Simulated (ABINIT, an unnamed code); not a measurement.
An unnamed-code input for a self-consistent single point of ScGa₅Fe (P4/mmm, 7 atoms in the cell) (DFT, PBEsol, plane waves, PAW files made with PBE):

Unnamed-code input:
```yaml
# ScGa5Fe
crystal:
  lattice:
    - [4.035109, 0.000000, 0.000000]
    - [0.000000, 4.035109, 0.000000]
    - [0.000000, 0.000000, 6.472648]
  atoms:
    - { symbol: Sc, position_ang: [0.000000, 0.000000, 0.000000] }
    - { symbol: Ga, position_ang: [0.000000, 2.017555, 1.980889] }
    - { symbol: Ga, position_ang: [0.000000, 2.017555, 4.491759] }
    - { symbol: Ga, position_ang: [2.017555, 0.000000, 1.980889] }
    - { symbol: Ga, position_ang: [2.017555, 0.000000, 4.491759] }
    - { symbol: Ga, position_ang: [2.017555, 2.017555, 0.000000] }
    - { symbol: Fe, position_ang: [0.000000, 0.000000, 3.236324] }
basis:
  ecutwfc: 420.0
kpoints:
  mp_grid: { grid: [5, 5, 3] }
hamiltonian:
  xc: pbesol
  pseudopotentials: { paw: { folder: ./paw }, kind: paw }
scf:
  occupations: { method: gaussian, width: 0.2 }
output:
  forces: true
  eigenvalues: true
  stress: true
```

**Question.** Give the ABINIT input for the same structure, mesh, smearing and functional.

**Answer.** One input that does it (others would too):

```
# ScGa5Fe, PseudoDojo nc-sr-04 PBEsol standard
pp_dirpath "./"
pseudos "Sc.upf, Ga.upf, Fe.upf"
acell 3*1.0 Angstrom
rprim
         4.0351090000    0.0000000000    0.0000000000
         0.0000000000    4.0351090000    0.0000000000
         0.0000000000    0.0000000000    6.4726480000
natom 7
ntypat 3
znucl 21 31 26
typat 1 2 2 2 2 2 3
xred
         0.0000000000    0.0000000000    0.0000000000
         0.0000000000    0.5000000000    0.3060400000
         0.0000000000    0.5000000000    0.6939600000
         0.5000000000    0.0000000000    0.3060400000
         0.5000000000    0.0000000000    0.6939600000
         0.5000000000    0.5000000000    0.0000000000
         0.0000000000    0.0000000000    0.5000000000
ecut 45
occopt 7
tsmear 0.2 eV
nband 58
kptopt 1
ngkpt 5 5 3
nshiftk 1
shiftk 0 0 0
nstep 60
tolvrs 1.0e-11
prtwf 0
prtden 0
enunit 1
```

Basis settings and potentials, where a program has them, do not carry over. This input uses DFT, PBEsol, plane waves, norm-conserving pseudopotentials (PseudoDojo nc-sr-04 PBEsol standard).

The starting cell comes from a database of computed structures (which also holds hypothetical and non-ambient phases and stackings), without a prior relaxation at this level. Its lattice was rescaled by a random factor within 2.5 % of one. For this run, on top of that: lattice scaled by 0.98.
